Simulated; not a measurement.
# In on the Ga site (metastable zinc-blende GaN host)

Computed with PBE, PAW (plane waves to 420 eV). Cell: 64 sites, 2×2×2; final energies on a 2×2×2 shifted mesh. Site at the start: the Ga site. Finite-size correction: monopole term and site-potential alignment. Dielectric constants: PBE linear response of the host. Host gap at this level: 1.54 eV. Finite-size and sampling errors can reach tenths of an eV here. The semilocal functional narrows the gap, so deep levels can fall outside it. Each state is the lowest found from its start.

```json
[
 {"charge": "+1*", "moment (μB)": "0.9", "largest move off a lattice site (Å)": "0.15", "image correction with alignment (eV)": "–"},
 {"charge": "0", "moment (μB)": "not spin-polarised", "largest move off a lattice site (Å)": "0.15", "image correction with alignment (eV)": "0.00"},
 {"charge": "−1*", "moment (μB)": "fractional", "largest move off a lattice site (Å)": "0.16", "image correction with alignment (eV)": "–"}
]
```

* At this level the carrier isn't localised at the defect: at charge +1 holes occupy the valence band; at charge −1 electrons occupy the conduction band. Such a state is shallow or no state of the defect, and this cell gives it no level.
